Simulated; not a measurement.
# 2 layers of SnS2, twisted by 21.8° from the antiparallel setting (SnS2 octahedral (1T))

Calculation: PBE+D3(BJ) (plane waves to 420 eV, PAW). No spin–orbit coupling. Its k-point mesh 4×4×1, Fermi–Dirac width 0.01 eV. A dipole correction is on.

```
Quantity                                                                         Result
---------------------------------------------------------------------  ----------------
gap between facing atomic planes                                                 3.24 Å
step of the vacuum level across the stack (top less bottom)                     0.00 eV
interaction energy of the frozen layers                                    -14.9 meV/Å²
interaction energy without the D3 term at this geometry                     +3.1 meV/Å²
PBE gap over the mesh and listed points off it                                  1.59 eV
valence and conduction edges under the vacuum level of the lower face  6.79 and 5.21 eV
```

```
CELL_PARAMETERS angstrom
      9.69479     0.00000     0.00000
     -4.84740     8.39594     0.00000
      0.00000     0.00000    27.17000
ATOMIC_POSITIONS crystal
  S  0.23937 0.04850 0.33058
  S  0.38124 0.47641 0.33091
  S  0.52359 0.90483 0.33091
  S  0.66667 0.33333 0.33083
  S  0.80913 0.76063 0.33058
  S  0.95150 0.19087 0.33058
  S  0.09517 0.61876 0.33091
  Sn 0.00000 0.00000 0.38457
  Sn 0.14248 0.42888 0.38548
  Sn 0.28640 0.85752 0.38548
  Sn 0.42883 0.28589 0.38552
  Sn 0.57112 0.71360 0.38548
  Sn 0.71411 0.14295 0.38552
  Sn 0.85705 0.57117 0.38552
  S  0.18893 0.23832 0.43943
  S  0.33333 0.66667 0.44036
  S  0.47637 0.09606 0.44029
  S  0.61968 0.52363 0.44029
  S  0.76168 0.95061 0.43943
  S  0.90394 0.38032 0.44029
  S  0.04939 0.81107 0.43943
  S  0.95061 0.76168 0.56057
  S  0.81107 0.04939 0.56057
  S  0.09606 0.47637 0.55971
  S  0.38032 0.90394 0.55971
  S  0.23832 0.18893 0.56057
  S  0.52363 0.61968 0.55971
  S  0.66667 0.33333 0.55964
  Sn 0.14295 0.71411 0.61448
  Sn 0.00000 0.00000 0.61543
  Sn 0.28589 0.42883 0.61448
  Sn 0.57117 0.85705 0.61448
  Sn 0.42888 0.14248 0.61452
  Sn 0.71360 0.57112 0.61452
  Sn 0.85752 0.28640 0.61452
  S  0.90483 0.52359 0.66909
  S  0.76063 0.80913 0.66942
  S  0.04850 0.23937 0.66942
  S  0.33333 0.66667 0.66917
  S  0.19087 0.95150 0.66942
  S  0.47641 0.38124 0.66909
  S  0.61876 0.09517 0.66909
```
